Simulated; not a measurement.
Consider this model of liquid or glassy (it is in mid-quench) Si₁₂B₂₄N₄₀. The frame is taken from the quench, at a set temperature of 2392 K (mean kinetic temperature of the ramp that ends there 2855 K), run with the CHGNet potential and a short-range wall. N atoms were pushed apart under 1.9 Å during the dynamics, to hinder bonds among them. The volume is set by the preparation, not predicted. It is a model cell: composition and starting density were chosen by hand, and all elements were melted together. Levels lie close to the Fermi energy in this frame, and no moments were tried. The stretch lasted under a few ps.

```
CELL_PARAMETERS angstrom
      9.70708     0.00000     0.00000
      0.00000     9.70708     0.00000
      0.00000     0.00000     9.70708
ATOMIC_POSITIONS crystal
  Si 0.60730 0.00221 0.35489
  Si 0.22441 0.42601 0.97240
  Si 0.97015 0.66597 0.17096
  Si 0.84576 0.00617 0.96708
  Si 0.36243 0.58290 0.11186
  Si 0.32909 0.16374 0.40283
  Si 0.13089 0.62309 0.73840
  Si 0.40344 0.54595 0.69249
  Si 0.53441 0.28326 0.62239
  Si 0.20373 0.85880 0.15243
  Si 0.00789 0.33402 0.27570
  Si 0.28822 0.38878 0.28663
  B  0.40302 0.92176 0.00708
  B  0.62544 0.96685 0.11527
  B  0.54744 0.53925 0.40936
  B  0.56993 0.86410 0.61952
  B  0.43078 0.29483 0.87625
  B  0.16345 0.01867 0.94600
  B  0.80339 0.38494 0.58365
  B  0.48727 0.76677 0.15529
  B  0.77483 0.46342 0.82061
  B  0.80448 0.48506 0.30949
  B  0.98781 0.83200 0.61026
  B  0.37775 0.78702 0.75896
  B  0.65458 0.62257 0.63711
  B  0.74879 0.67990 0.98178
  B  0.60152 0.09739 0.83939
  B  0.77795 0.96976 0.55182
  B  0.77289 0.23234 0.92760
  B  0.76899 0.19505 0.45611
  B  0.01697 0.36555 0.87616
  B  0.69673 0.15280 0.17872
  B  0.28329 0.35648 0.52455
  B  0.67208 0.63808 0.18713
  B  0.33887 0.20512 0.10978
  B  0.72685 0.85839 0.79743
  N  0.10063 0.45723 0.82661
  N  0.81270 0.05382 0.42258
  N  0.52249 0.20233 0.78249
  N  0.36797 0.79214 0.09737
  N  0.88826 0.92033 0.63251
  N  0.56888 0.87547 0.24259
  N  0.66883 0.75670 0.67471
  N  0.62490 0.96151 0.52622
  N  0.36819 0.53458 0.27374
  N  0.19075 0.31799 0.39877
  N  0.76092 0.02887 0.14154
  N  0.94477 0.51607 0.27749
  N  0.03601 0.71596 0.64928
  N  0.39895 0.43830 0.83536
  N  0.66525 0.56067 0.33217
  N  0.73591 0.55953 0.90995
  N  0.72141 0.25027 0.05576
  N  0.42792 0.86617 0.65953
  N  0.39980 0.25326 0.22365
  N  0.68762 0.27758 0.54946
  N  0.75185 0.51304 0.66880
  N  0.54733 0.64058 0.09793
  N  0.30071 0.99534 0.39480
  N  0.36565 0.25204 0.55446
  N  0.32904 0.27663 0.98549
  N  0.73129 0.01335 0.81489
  N  0.77774 0.83291 0.92074
  N  0.03192 0.99984 0.00214
  N  0.26700 0.48565 0.57656
  N  0.79275 0.68145 0.13806
  N  0.86992 0.30300 0.86174
  N  0.28233 0.94046 0.91902
  N  0.27812 0.69743 0.81912
  N  0.13250 0.71122 0.16792
  N  0.57690 0.14429 0.24745
  N  0.51511 0.56226 0.54856
  N  0.13727 0.37964 0.15421
  N  0.87813 0.32017 0.47321
  N  0.52421 0.02072 0.98886
  N  0.26349 0.01686 0.23003
```

All values below come from PBE, scalar-relativistic without spin-orbit coupling (plane waves to 420 eV, PAW). Sampling: the zone centre alone; Fermi-Dirac width 0.1 eV; no spin polarisation. One k-point is coarse where levels lie close to the Fermi energy, as here: forces can move by some tenths of an eV/Å on a denser mesh.

**Question.** What static pressure (without the ions' kinetic part) does the frame have on this sampling and cutoff?

**Answer.** -1.73 GPa

**Question.** Predict the force on each atom.

**Answer.** 
| atom | Fx | Fy | Fz |
|---|---|---|---|
| Si1 | 1.30 | 0.12 | 0.40 |
| Si2 | 1.32 | 0.00 | 1.94 |
| Si3 | -2.06 | -2.53 | 2.28 |
| Si4 | 0.51 | -2.15 | 2.42 |
| Si5 | 1.38 | 1.46 | -2.35 |
| Si6 | -0.98 | 0.72 | -2.05 |
| Si7 | 3.80 | -2.26 | -0.28 |
| Si8 | -3.98 | -1.45 | -1.39 |
| Si9 | -1.97 | -1.58 | 1.05 |
| Si10 | 2.60 | 4.60 | -0.76 |
| Si11 | 1.17 | 1.31 | 1.57 |
| Si12 | -0.46 | 0.26 | -6.17 |
| B13 | 0.07 | 2.78 | -2.83 |
| B14 | -1.42 | 1.03 | -0.26 |
| B15 | -1.95 | 1.00 | 0.20 |
| B16 | -2.39 | -0.71 | -0.10 |
| B17 | -0.56 | 1.28 | -1.81 |
| B18 | -0.73 | -3.49 | 0.42 |
| B19 | -3.87 | 1.04 | -1.01 |
| B20 | 7.08 | 0.79 | 3.58 |
| B21 | -0.07 | 1.97 | -1.79 |
| B22 | -0.46 | 1.38 | 2.61 |
| B23 | -2.32 | 1.62 | 0.80 |
| B24 | -3.65 | -0.26 | -0.23 |
| B25 | 0.57 | -2.03 | -0.68 |
| B26 | 2.07 | 2.52 | -0.62 |
| B27 | 0.96 | -3.59 | 3.08 |
| B28 | 1.31 | 1.76 | -3.16 |
| B29 | -1.06 | 0.90 | 4.69 |
| B30 | 3.94 | -0.32 | 0.36 |
| B31 | -7.08 | -3.71 | -0.21 |
| B32 | 1.35 | 2.97 | -5.04 |
| B33 | -5.74 | 4.36 | -0.16 |
| B34 | -3.77 | -2.49 | 2.51 |
| B35 | -0.24 | -0.55 | 0.38 |
| B36 | -0.04 | 0.22 | -3.99 |
| N37 | 2.50 | 3.02 | 0.64 |
| N38 | -1.85 | 2.31 | 0.23 |
| N39 | -1.09 | 2.21 | 1.29 |
| N40 | -5.17 | 1.40 | -1.69 |
| N41 | -1.22 | 0.94 | -1.42 |
| N42 | -0.34 | -1.77 | -3.41 |
| N43 | -0.99 | 3.41 | 2.16 |
| N44 | 0.26 | -1.08 | 1.81 |
| N45 | 1.85 | 1.24 | 2.65 |
| N46 | -1.23 | -3.22 | 3.05 |
| N47 | 1.79 | -3.70 | -2.82 |
| N48 | -1.87 | -0.30 | -0.15 |
| N49 | 0.83 | -2.19 | -0.45 |
| N50 | 1.50 | -0.94 | -0.98 |
| N51 | 3.80 | -1.67 | -2.68 |
| N52 | 0.70 | -0.27 | 1.26 |
| N53 | -0.25 | -0.54 | -0.15 |
| N54 | 1.46 | -0.66 | 0.80 |
| N55 | -1.93 | 0.47 | 4.34 |
| N56 | -2.43 | 0.13 | 1.47 |
| N57 | 2.76 | -5.03 | 0.34 |
| N58 | 0.28 | 0.90 | 1.70 |
| N59 | -0.26 | -0.22 | -2.94 |
| N60 | 6.15 | -3.84 | 0.88 |
| N61 | -0.13 | -1.99 | -1.48 |
| N62 | -2.83 | 4.49 | -1.64 |
| N63 | 1.72 | -6.41 | 5.52 |
| N64 | -0.65 | 1.00 | -1.85 |
| N65 | 0.24 | 3.20 | 3.54 |
| N66 | 3.70 | 1.60 | -2.65 |
| N67 | 5.22 | 5.36 | -3.71 |
| N68 | -1.80 | 2.36 | 1.93 |
| N69 | 1.39 | -1.59 | -2.37 |
| N70 | -2.88 | -1.48 | -0.12 |
| N71 | 0.14 | -0.66 | 4.63 |
| N72 | 2.86 | 0.75 | 1.41 |
| N73 | 1.65 | 0.50 | -1.66 |
| N74 | 2.11 | 0.47 | -3.62 |
| N75 | 0.15 | -3.66 | 1.90 |
| N76 | -0.76 | -1.50 | 0.80 |
(forces in eV/Å)
